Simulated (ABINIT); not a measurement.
A self-consistent single point of CaAlSiH (P3m1, 4 atoms in the cell) with ABINIT.

Level of theory: PBEsol, norm-conserving pseudopotentials (PseudoDojo nc-sr-04 PBEsol standard) (plane waves; ABINIT).

The change in words: lattice scaled by 0.98; ngkpt: 4 4 3 → 12 12 9. Reference geometry:
```yaml
crystal:
  lattice:
    - [4.13085, 0.00000, 0.00000]
    - [-2.06542, 3.57742, 0.00000]
    - [0.00000, 0.00000, 4.68414]
  atoms:
    - { symbol: Ca, position: [0.00000, 0.00000, 0.01059] }
    - { symbol: Al, position: [0.66667, 0.33333, 0.45711] }
    - { symbol: Si, position: [0.33333, 0.66667, 0.56589] }
    - { symbol: H, position: [0.66667, 0.33333, 0.08378] }
```

Reference input (self-consistent single point, DFT, PBEsol, plane waves, norm-conserving pseudopotentials (PseudoDojo nc-sr-04 PBEsol standard)): pseudos = [Ca.upf, Al.upf, Si.upf, H.upf]; ecut = 980 eV; occopt = 3; tsmear = 0.00036749 Ha; ngkpt = 4 4 3; nshiftk = 1; shiftk = 0 0 0; potentials = PseudoDojo nc-sr-04 PBEsol standard; nband = 14; kptopt = 1; nstep = 50; tolvrs = 1e-10. This run's input differs from it in these lines:

```diff
@@ -3,6 +3,6 @@
 pseudos "Ca.upf, Al.upf, Si.upf, H.upf"
-acell 7.8061751191 7.8061751191 8.8517322808
+acell 7.6500520750 7.6500520750 8.6746970682
 rprim
-         1.0000000000    0.0000000013    0.0000000000
-        -0.5000000011    0.8660254031    0.0000000000
+         1.0000000000   -0.0000000744    0.0000000000
+        -0.4999999356    0.8660254410    0.0000000000
          0.0000000000    0.0000000000    1.0000000000
@@ -13,6 +13,6 @@
 xcart
-         0.0000000000    0.0000000000    0.0496237262
-         2.0654249872    1.1924736758    2.1411649498
-        -0.0000000030    2.3849473464    2.6507051551
-         2.0654249872    1.1924736758    0.3924368303
+         0.0000000000    0.0000000000    0.0486312485
+         2.0241166971    1.1686241192    2.0983415137
+         0.0000001739    2.3372485395    2.5976908823
+         2.0241166971    1.1686241192    0.3845880686
       Angstrom
@@ -23,3 +23,3 @@
 kptopt 1
-ngkpt 4 4 3
+ngkpt 12 12 9
 nshiftk 1
```

Log, with long lists cut:

```
--- !BeginCycle
solver: {iscf: 7, nstep: 50, nline: 4, wfoptalg: 0, }
tolerances: {tolvrs: 1.00E-10, }
...

     iter   Etot(hartree)      deltaE(h)  residm     vres2
 ETOT  1  -45.789617254955    -4.579E+01 6.532E-02 1.079E+02
 ETOT  2  -45.828057368036    -3.844E-02 2.842E-02 1.460E+01
 ETOT  3  -45.829342410470    -1.285E-03 1.412E-02 5.181E-01
 ETOT  4  -45.829384245653    -4.184E-05 7.065E-03 1.882E-02
 ETOT  5  -45.829386069063    -1.823E-06 4.213E-03 8.418E-04
   [... 3 lines left out ...]
 ETOT  9  -45.829386230872    -1.297E-10 1.094E-03 8.406E-08
 ETOT 10  -45.829386230897    -2.461E-11 1.182E-03 7.656E-10
 ETOT 11  -45.829386230899    -2.217E-12 8.488E-04 6.009E-10
 ETOT 12  -45.829386230899     2.984E-13 7.769E-04 5.984E-12
 At SCF step   12       vres2   =  5.98E-12 < tolvrs=  1.00E-10 =>converged.

 Cartesian components of stress tensor (hartree/bohr^3)
  sigma(1 1)= -1.28164445E-04  sigma(3 2)=  0.00000000E+00
  sigma(2 2)= -1.28164445E-04  sigma(3 1)=  0.00000000E+00
  sigma(3 3)= -4.67264875E-05  sigma(2 1)=  6.94064796E-14

 ----iterations are completed or convergence reached----

 reduced coordinates (array xred) for    4 atoms
       0.000000000000      0.000000000000      0.010594000049
       0.666666666667      0.333333333333      0.457110001996
       0.333333333333      0.666666666667      0.565890002480
       0.666666666667      0.333333333333      0.083780000375
 cartesian forces (eV/Angstrom) at end:
    1     -0.00000000000000     0.00000000000000    -0.14880610825964
   [... lines left out ...]
 Fermi (or HOMO) energy (hartree) =   0.23205   Average Vxc (hartree)=  -0.35616
 Fermi (or HOMO) energy (eV) =   6.31438   Average Vxc (eV)=  -9.69150
   [... lines left out ...]
total_energy        : -4.58293862308990E+01
total_energy_eV     : -1.24708102079719E+03
band_energy         : -5.37315791378779E+00
...

-Cartesian components of stress tensor (GPa)         [Pressure=  2.9721E+00 GPa]
- sigma(1 1)= -3.77072751E+00  sigma(3 2)=  0.00000000E+00
- sigma(2 2)= -3.77072751E+00  sigma(3 1)=  0.00000000E+00
- sigma(3 3)= -1.37474049E+00  sigma(2 1)=  2.04200879E-09

 Calculation completed.
```

The run converged in 12 iterations. Against the reference run the free energy drops by 13.8 meV/atom, the pressure goes from -1.27 to 2.97 GPa, the largest force goes from 0.220 to 0.279 eV/Å and the gap on the mesh goes from 0.831 to 0.440 eV. Lattice and k-mesh changed together, so these differences mix the compression with the error of the coarse 4 4 3 mesh and aren't the effect of compression alone.

The starting cell comes from a database of computed structures (which also holds hypothetical and non-ambient phases and stackings), without a prior relaxation at this level. Its lattice was rescaled by up to half a per cent. One atom was moved a little off its site on purpose. For this run, on top of that: lattice scaled by 0.98. Another mesh or the band path of this cell gives a smaller gap, so this value is not converged in the mesh.

Cost on one core of a shared machine: roughly 4 min.
